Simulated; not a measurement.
A computed series for Hf: alloy series

Consider Hf in the hcp (Mg type) structure (space group P6_3/mmc, No. 194; a = 3.204 Å, c = 5.069 Å).

The other end (x = 1) is Lu in the hcp (Mg type) structure (space group P6_3/mmc, No. 194): 29.09 Å³/atom, gap zero.

Lu replaces a fraction x of Hf; each row is one arrangement (x, atoms in the cell, starting space group or random), fully relaxed.

Method: PBE, scalar-relativistic without spin-orbit coupling.

Notes on the quantities. mixing energy: to 0.01 eV only: unlike meshes or grids.

| case | density | mixing energy |
|---|---|---|
| base | 13.15 g/cm³ | – |
| x(Lu) = 0.5, 4 atoms, Pmma | 11.62 g/cm³ | +0.07 eV/atom |
| x(Lu) = 0.625, 8 atoms, P3m1 | 11.18 g/cm³ | +0.05 eV/atom |
| x(Lu) = 0.625, 8 atoms, Pmm2 (arrangement A) | 11.19 g/cm³ | +0.05 eV/atom |
| x(Lu) = 0.625, 8 atoms, Pmm2 (arrangement B) | 11.25 g/cm³ | +0.07 eV/atom |

Each cell is one ordered arrangement of few atoms, which overstates ordering effects compared with a random alloy. No phonon test of stability was made. All final runs are without spin polarisation. An odd electron count without spin: Lu5Hf3. LuHf and Lu5Hf3 have a high density of states at the Fermi level and may be magnetic at this level.
